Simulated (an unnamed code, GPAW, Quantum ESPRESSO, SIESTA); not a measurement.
One structure in several programs: AuZn (Cm, 2 atoms in the cell)

Self-consistent single point, at a second geometry (lattice scaled by 0.98). First geometry:

```xyz
2
Lattice="3.1500 0.0000 0.0000 0.0000 3.1500 0.0000 0.0000 0.0000 3.1500" Properties=species:S:1:pos:R:3 pbc="T T T"
Zn     1.5861     1.5864     1.5785
Au    -0.0111    -0.0114    -0.0035
```

Shared settings, as the unnamed code writes them: kpoints.mp_grid.grid = 6 6 6; scf.occupations.method = fermi_dirac; scf.occupations.width = 0.01 Ry. Potentials and cutoffs stand in the table.

```csv
code,model,ΔF from the first geometry (meV/atom),pressure (GPa),largest force (eV/Å),cutoff
GPAW,"PBE, GPAW PAW datasets PBE (gpaw-data 1.0.1)",57.0,15.24,0.172,850 eV
unnamed code,"PBE, default PAW files",53.7,14.51,0.166,default
SIESTA,"GGA PBE, numerical atomic orbitals TZP, PseudoDojo PBE standard norm-conserving potentials (rewritten from UPF to PSML)",43.5,13.05,0.176,grid 400 Ry
Quantum ESPRESSO,"PBE, GBRV 1.5 ultrasoft (PBE) pseudopotentials",52.6,13.99,0.167,50 Ry
```

On the unnamed code's run: spin-orbit coupling is off.

The spread over the programs that give each value: ΔF from the first geometry within 13.5 meV/atom; pressure within 2.19 GPa; largest force within 0.010 eV/Å.

SIESTA uses small atom-centred bases, whose incompleteness enters pressures, forces and empty levels differently from a plane-wave cutoff. The unnamed code's pressure is given at a fixed set of plane waves, as the other plane-wave codes print theirs; with its correction for the finite basis it is 14.63 GPa. In the pressure, SIESTA (by 1.47) lies more than 1 GPa from the median of the plane-wave programs.

The shared mesh is coarse (it stands for a supercell whose shortest vector is 19 Å), so the values are not converged in it.

The starting cell has typed, rounded lattice constants, without a prior relaxation at this level. Its atoms were displaced at random from the sites of space group no. 221. For this run, on top of that: lattice scaled by 0.98.

Left out of this page: ABINIT and FLEUR (with a known weakness of the program); CP2K (unsound by tests on forces, stress, charge or solver warnings); Elk (not drawn, or without a comparable value).

Keys are those of the unnamed code.
